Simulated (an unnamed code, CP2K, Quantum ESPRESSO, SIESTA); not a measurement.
the (001) slab of Al2Au (cut from a parent of space group no. 225; 6 atoms in the cell) computed with different codes at matched settings

Self-consistent single point, at a second geometry (lattice scaled in the plane by 0.98). First geometry:

```
Al2Au
1.0
    4.22217     0.00000     0.00000
   -4.22217     4.22217     0.00000
    0.00000     0.00000    20.50350
Al Au
4 2
Direct
  0.50000   0.00000   0.53661
  0.50000   0.50000   0.53661
  0.50000   0.50000   0.39018
  0.50000   0.00000   0.39018
  0.00000   0.00000   0.60982
  0.00000   0.50000   0.46339
```

Shared settings, as the unnamed code writes them: kpoints.mp_grid.grid = 10 10 1; scf.occupations.method = fermi_dirac; scf.occupations.width = 0.1 eV. Potentials and cutoffs stand in the table.

| code | model | ΔF from the first geometry (meV/atom) | largest force (eV/Å) | cutoff |
|---|---|---|---|---|
| Quantum ESPRESSO | PBE, GBRV 1.5 ultrasoft (PBE) pseudopotentials | 8.8 | 0.603 | 40 Ry |
| SIESTA | GGA PBE, numerical atomic orbitals DZP, PseudoDojo PBE standard norm-conserving potentials (rewritten from UPF to PSML) | 12.7 | 0.619 | grid 300 Ry |
| CP2K | PBE, GPW, DZVP-MOLOPT-SR-GTH basis, GTH-PBE potentials (GTH_POTENTIALS) | 14.7 | 0.625 | grid 500 Ry |
| unnamed code | PBE, default PAW files | 9.1 | 0.611 | default |

Size of the force on each atom (eV/Å): Sizes of forces hide their directions.

```tsv
code	Al1	Al2	Al3	Al4	Au5	Au6
Quantum ESPRESSO	0.603	0.603	0.515	0.515	0.426	0.250
SIESTA	0.619	0.619	0.594	0.594	0.316	0.266
CP2K	0.608	0.608	0.625	0.625	0.250	0.285
unnamed code	0.611	0.611	0.517	0.517	0.439	0.252
```

On the unnamed code's run: spin-orbit coupling is off. The two faces of this cut differ, and no dipole correction was used.

The spread over the programs that give each value: ΔF from the first geometry within 5.9 meV/atom; largest force within 0.022 eV/Å.

SIESTA and CP2K use small atom-centred bases, whose incompleteness enters pressures, forces and empty levels differently from a plane-wave cutoff. In the force vectors, SIESTA (by 0.117) and CP2K (by 0.183) lie more than 0.08 eV/Å from the median of the plane-wave programs.

The starting cell comes from a database of computed structures (which also holds hypothetical and non-ambient phases and stackings), without a prior relaxation at this level. The slab is cut from that crystal, and its faces are unrelaxed. Its lattice was rescaled in the plane by a random factor within 2.5 % of one. For this run, on top of that: lattice scaled in the plane by 0.98.

Keys are those of the unnamed code.
